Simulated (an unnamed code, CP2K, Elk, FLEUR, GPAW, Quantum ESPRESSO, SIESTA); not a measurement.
## Ti (P1, 3 atoms in the cell) computed with different codes at matched settings

Self-consistent single point, at a second geometry (lattice scaled by 0.98). First geometry:

```xyz
3
Lattice="4.5674 0.0000 0.0000 -2.2837 3.9555 0.0000 0.0000 0.0000 2.8262" Properties=species:S:1:pos:R:3 pbc="T T T"
Ti    -0.0111     0.0333     0.0753
Ti    -0.0279     2.5777     1.3970
Ti     2.3227     1.3445     1.3539
```

Shared settings, as the unnamed code writes them: kpoints.mp_grid.grid = 5 5 7; scf.occupations.method = fermi_dirac; scf.occupations.width = 0.01 Ry. Potentials and cutoffs stand in the table.

```
code                                                                                                                                      model  ΔF from the first geometry (meV/atom)  pressure (GPa)  largest force (eV/Å)           cutoff
----------------  -----------------------------------------------------------------------------------------------------------------------------  -------------------------------------  --------------  --------------------  ---------------
GPAW                                                                                      PBEsol, GPAW PAW datasets PBEsol (made by gpaw-setup)                                    6.6            4.61                 0.715           850 eV
Quantum ESPRESSO                                                                           PBEsol, GBRV 1.5 ultrasoft (PBESOL) pseudopotentials                                    2.9            4.22                 0.713            50 Ry
FLEUR                                                                           PBEsol, all-electron FLAPW (FLEUR), scalar-relativistic valence                                    1.3               –                 0.709  Kmax 3.5 1/bohr
Elk                                           PBEsol, all-electron FP-LAPW, Elk's shipped species files, APW+lo basis with extra local orbitals                                    5.8               –                     –       rgkmax 7.5
SIESTA            GGA PBEsol, numerical atomic orbitals TZP, PseudoDojo PBEsol standard norm-conserving potentials (rewritten from UPF to PSML)                                   -5.3            2.99                 0.728      grid 350 Ry
unnamed                                                                                                 PBEsol, default PAW files made with PBE                                    3.0            4.22                 0.712          default
CP2K                                                                 PBEsol, GPW, DZVP-MOLOPT-SR-GTH basis, GTH-PBE potentials (GTH_POTENTIALS)                                    9.8            5.44                 0.701      grid 600 Ry
```

Size of the force on each atom (eV/Å): Sizes of forces hide their directions.

```
code                Ti1    Ti2    Ti3
----------------  -----  -----  -----
GPAW              0.715  0.565  0.552
Quantum ESPRESSO  0.713  0.549  0.541
FLEUR             0.709  0.581  0.565
SIESTA            0.728  0.609  0.575
unnamed           0.712  0.548  0.540
CP2K              0.701  0.566  0.546
```

A dash marks a value that a program does not give, or that is left out as unsure.

On the unnamed code's run: spin polarisation is off.

The spread over the programs that give each value: ΔF from the first geometry within 15.1 meV/atom; pressure within 2.45 GPa; largest force within 0.027 eV/Å.

SIESTA and CP2K use small atom-centred bases, whose incompleteness enters pressures, forces and empty levels differently from a plane-wave cutoff. FLEUR and Elk treat all electrons, but the usual bases taken here (sphere radii, linearisation, local orbitals, empty states) were not tested for convergence, so the values are no reference for the others. The unnamed code's pressure is given at a fixed set of plane waves, as the other plane-wave codes print theirs. In the pressure, SIESTA (by 1.23) and CP2K (by 1.22) lie more than 1 GPa from the median of the plane-wave programs.

The starting cell comes from a database of computed structures (which also holds hypothetical and non-ambient phases and stackings), without a prior relaxation at this level. Its atoms were displaced at random from the sites of space group no. 191. For this run, on top of that: lattice scaled by 0.98.

Keys are those of the unnamed code.
